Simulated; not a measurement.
Cell and atoms of 3C silicon carbide, Ge on a C site: The frame is taken from a snapshot of dynamics held at 1000 K (mean kinetic temperature of the stretch 960 K), run with the CHGNet potential and a short-range wall. The name is that of the starting crystal, which the dynamics can distort; the cell is held at a set size, which can lie a per cent or two off the relaxed lattice, and any defect was built in by hand and is neutral. The stretch lasted under a few ps.

```yaml
crystal:
  lattice:
    - [8.79894, 0.00000, 0.00000]
    - [0.00000, 8.79894, 0.00000]
    - [0.00000, 0.00000, 8.79894]
  atoms:
    - { symbol: Si, position: [0.02396, 0.99269, 0.01829] }
    - { symbol: C, position: [0.10476, 0.10228, 0.36572] }
    - { symbol: Si, position: [0.01029, 0.24735, 0.24896] }
    - { symbol: C, position: [0.14336, 0.37128, 0.10630] }
    - { symbol: Si, position: [0.23960, 0.99188, 0.26097] }
    - { symbol: C, position: [0.34883, 0.13373, 0.12389] }
    - { symbol: Si, position: [0.24801, 0.25742, 0.98490] }
    - { symbol: C, position: [0.37859, 0.36017, 0.38342] }
    - { symbol: Si, position: [0.99414, 0.99398, 0.50892] }
    - { symbol: C, position: [0.14606, 0.11550, 0.88756] }
    - { symbol: Si, position: [0.00331, 0.26002, 0.76501] }
    - { symbol: C, position: [0.12827, 0.36163, 0.63450] }
    - { symbol: Si, position: [0.22895, 0.99886, 0.74362] }
    - { symbol: C, position: [0.33398, 0.10861, 0.60617] }
    - { symbol: Si, position: [0.21712, 0.25014, 0.48867] }
    - { symbol: C, position: [0.38032, 0.41262, 0.85386] }
    - { symbol: Si, position: [0.01078, 0.50858, 0.01688] }
    - { symbol: C, position: [0.12913, 0.63518, 0.36058] }
    - { symbol: Si, position: [0.98775, 0.74554, 0.25546] }
    - { symbol: C, position: [0.13060, 0.85596, 0.11598] }
    - { symbol: Si, position: [0.24432, 0.51636, 0.24634] }
    - { symbol: C, position: [0.38716, 0.62342, 0.12187] }
    - { symbol: Si, position: [0.25276, 0.74948, 0.00155] }
    - { symbol: C, position: [0.38964, 0.87278, 0.40376] }
    - { symbol: Si, position: [0.00175, 0.47818, 0.51339] }
    - { symbol: C, position: [0.13200, 0.61996, 0.87375] }
    - { symbol: Si, position: [0.98964, 0.73638, 0.75503] }
    - { symbol: C, position: [0.11571, 0.87802, 0.63421] }
    - { symbol: Si, position: [0.23699, 0.50439, 0.74277] }
    - { symbol: C, position: [0.36900, 0.63282, 0.62009] }
    - { symbol: Si, position: [0.23811, 0.75512, 0.50417] }
    - { symbol: C, position: [0.36186, 0.87847, 0.87186] }
    - { symbol: Si, position: [0.47331, 0.00114, 0.99977] }
    - { symbol: C, position: [0.63731, 0.11613, 0.37259] }
    - { symbol: Si, position: [0.50523, 0.24743, 0.25244] }
    - { symbol: C, position: [0.63556, 0.37784, 0.14825] }
    - { symbol: Si, position: [0.75830, 0.97988, 0.23986] }
    - { symbol: C, position: [0.88335, 0.11680, 0.14808] }
    - { symbol: Si, position: [0.76618, 0.25748, 0.02715] }
    - { symbol: C, position: [0.88977, 0.37811, 0.35294] }
    - { symbol: Si, position: [0.51065, 0.01486, 0.48552] }
    - { symbol: Ge, position: [0.65104, 0.12417, 0.86019] }
    - { symbol: Si, position: [0.46404, 0.26182, 0.71974] }
    - { symbol: C, position: [0.63034, 0.38253, 0.62235] }
    - { symbol: Si, position: [0.78048, 0.96418, 0.71068] }
    - { symbol: C, position: [0.89632, 0.13823, 0.61679] }
    - { symbol: Si, position: [0.75934, 0.25963, 0.50353] }
    - { symbol: C, position: [0.87697, 0.38366, 0.89048] }
    - { symbol: Si, position: [0.49952, 0.50088, 0.99878] }
    - { symbol: C, position: [0.61730, 0.63123, 0.38566] }
    - { symbol: Si, position: [0.49271, 0.76475, 0.26541] }
    - { symbol: C, position: [0.62637, 0.87686, 0.13043] }
    - { symbol: Si, position: [0.75641, 0.51105, 0.26287] }
    - { symbol: C, position: [0.88330, 0.61187, 0.14349] }
    - { symbol: Si, position: [0.74535, 0.75779, 0.00003] }
    - { symbol: C, position: [0.88503, 0.85368, 0.38800] }
    - { symbol: Si, position: [0.49542, 0.50220, 0.49536] }
    - { symbol: C, position: [0.63075, 0.63490, 0.87799] }
    - { symbol: Si, position: [0.49250, 0.75489, 0.75797] }
    - { symbol: C, position: [0.62120, 0.88068, 0.61579] }
    - { symbol: Si, position: [0.74489, 0.50085, 0.74557] }
    - { symbol: C, position: [0.87049, 0.62343, 0.63075] }
    - { symbol: Si, position: [0.73287, 0.75119, 0.50468] }
    - { symbol: C, position: [0.87889, 0.87682, 0.87677] }
```

Calculation: PBE, scalar-relativistic without spin-orbit coupling (plane waves to 420 eV, PAW). Sampling: a 2×2×2 Γ-centred mesh; Fermi-Dirac width 0.02 eV; no spin polarisation.

Question: What static pressure (without the ions' kinetic part) does the frame have on this sampling and cutoff?

Answer: 5.73 GPa

Question: Give the forces on the atoms.

Answer: 
```json
[
 {"atom": "Si1", "Fx": "-3.22", "Fy": "1.78", "Fz": "-2.53"},
 {"atom": "C2", "Fx": "1.09", "Fy": "2.36", "Fz": "1.42"},
 {"atom": "Si3", "Fx": "0.13", "Fy": "-0.56", "Fz": "-1.49"},
 {"atom": "C4", "Fx": "-2.99", "Fy": "2.13", "Fz": "4.15"},
 {"atom": "Si5", "Fx": "2.11", "Fy": "-0.16", "Fz": "-1.66"},
 {"atom": "C6", "Fx": "3.10", "Fy": "-1.23", "Fz": "1.27"},
 {"atom": "Si7", "Fx": "3.34", "Fy": "0.18", "Fz": "0.18"},
 {"atom": "C8", "Fx": "-1.82", "Fy": "1.72", "Fz": "-0.50"},
 {"atom": "Si9", "Fx": "0.60", "Fy": "-0.04", "Fz": "-1.64"},
 {"atom": "C10", "Fx": "-4.04", "Fy": "1.23", "Fz": "-1.44"},
 {"atom": "Si11", "Fx": "-0.85", "Fy": "-2.29", "Fz": "0.89"},
 {"atom": "C12", "Fx": "-1.27", "Fy": "2.02", "Fz": "-0.42"},
 {"atom": "Si13", "Fx": "2.92", "Fy": "-0.54", "Fz": "1.49"},
 {"atom": "C14", "Fx": "3.50", "Fy": "3.01", "Fz": "-0.26"},
 {"atom": "Si15", "Fx": "3.92", "Fy": "-2.63", "Fz": "-0.54"},
 {"atom": "C16", "Fx": "-0.73", "Fy": "-4.56", "Fz": "1.33"},
 {"atom": "Si17", "Fx": "-0.61", "Fy": "-1.28", "Fz": "-2.65"},
 {"atom": "C18", "Fx": "-0.54", "Fy": "-0.62", "Fz": "3.38"},
 {"atom": "Si19", "Fx": "2.70", "Fy": "-0.32", "Fz": "-0.87"},
 {"atom": "C20", "Fx": "-1.03", "Fy": "0.92", "Fz": "4.35"},
 {"atom": "Si21", "Fx": "2.94", "Fy": "-3.12", "Fz": "-0.99"},
 {"atom": "C22", "Fx": "-1.71", "Fy": "1.76", "Fz": "1.44"},
 {"atom": "Si23", "Fx": "1.53", "Fy": "-2.03", "Fz": "-1.96"},
 {"atom": "C24", "Fx": "-3.55", "Fy": "0.82", "Fz": "-3.29"},
 {"atom": "Si25", "Fx": "-0.94", "Fy": "3.30", "Fz": "-2.09"},
 {"atom": "C26", "Fx": "-2.11", "Fy": "1.21", "Fz": "0.97"},
 {"atom": "Si27", "Fx": "1.95", "Fy": "1.39", "Fz": "1.08"},
 {"atom": "C28", "Fx": "-1.67", "Fy": "-2.70", "Fz": "-1.29"},
 {"atom": "Si29", "Fx": "2.28", "Fy": "1.40", "Fz": "-0.37"},
 {"atom": "C30", "Fx": "-0.43", "Fy": "-0.87", "Fz": "0.52"},
 {"atom": "Si31", "Fx": "1.38", "Fy": "-0.19", "Fz": "0.08"},
 {"atom": "C32", "Fx": "0.13", "Fy": "-0.76", "Fz": "-0.17"},
 {"atom": "Si33", "Fx": "0.90", "Fy": "-0.18", "Fz": "1.41"},
 {"atom": "C34", "Fx": "0.94", "Fy": "2.10", "Fz": "-0.95"},
 {"atom": "Si35", "Fx": "-1.04", "Fy": "-0.53", "Fz": "-0.15"},
 {"atom": "C36", "Fx": "-1.20", "Fy": "0.34", "Fz": "-1.94"},
 {"atom": "Si37", "Fx": "0.46", "Fy": "2.10", "Fz": "3.40"},
 {"atom": "C38", "Fx": "0.86", "Fy": "0.11", "Fz": "-2.95"},
 {"atom": "Si39", "Fx": "1.02", "Fy": "1.25", "Fz": "0.92"},
 {"atom": "C40", "Fx": "-0.59", "Fy": "-0.21", "Fz": "4.52"},
 {"atom": "Si41", "Fx": "-2.38", "Fy": "-1.25", "Fz": "3.74"},
 {"atom": "Ge42", "Fx": "-3.06", "Fy": "-0.21", "Fz": "-1.10"},
 {"atom": "Si43", "Fx": "1.48", "Fy": "-0.19", "Fz": "0.60"},
 {"atom": "C44", "Fx": "-1.57", "Fy": "-0.65", "Fz": "-1.56"},
 {"atom": "Si45", "Fx": "0.19", "Fy": "3.05", "Fz": "2.33"},
 {"atom": "C46", "Fx": "-1.40", "Fy": "-0.60", "Fz": "1.03"},
 {"atom": "Si47", "Fx": "-0.15", "Fy": "-1.13", "Fz": "-1.69"},
 {"atom": "C48", "Fx": "0.73", "Fy": "0.33", "Fz": "-0.56"},
 {"atom": "Si49", "Fx": "2.24", "Fy": "0.41", "Fz": "0.43"},
 {"atom": "C50", "Fx": "0.68", "Fy": "-0.79", "Fz": "-1.85"},
 {"atom": "Si51", "Fx": "1.71", "Fy": "-2.45", "Fz": "-2.22"},
 {"atom": "C52", "Fx": "-2.28", "Fy": "-1.01", "Fz": "-0.75"},
 {"atom": "Si53", "Fx": "-2.04", "Fy": "-0.91", "Fz": "0.03"},
 {"atom": "C54", "Fx": "-1.27", "Fy": "2.84", "Fz": "-2.61"},
 {"atom": "Si55", "Fx": "1.05", "Fy": "-0.57", "Fz": "0.42"},
 {"atom": "C56", "Fx": "-2.98", "Fy": "2.45", "Fz": "-0.06"},
 {"atom": "Si57", "Fx": "-0.46", "Fy": "-0.27", "Fz": "1.08"},
 {"atom": "C58", "Fx": "-1.14", "Fy": "-1.15", "Fz": "-0.67"},
 {"atom": "Si59", "Fx": "0.29", "Fy": "0.09", "Fz": "-1.28"},
 {"atom": "C60", "Fx": "-1.07", "Fy": "-0.87", "Fz": "0.55"},
 {"atom": "Si61", "Fx": "0.63", "Fy": "0.29", "Fz": "2.73"},
 {"atom": "C62", "Fx": "-0.15", "Fy": "-1.14", "Fz": "-1.45"},
 {"atom": "Si63", "Fx": "2.27", "Fy": "-1.31", "Fz": "-0.54"},
 {"atom": "C64", "Fx": "1.22", "Fy": "-1.28", "Fz": "0.78"}
]
```
(forces in eV/Å)
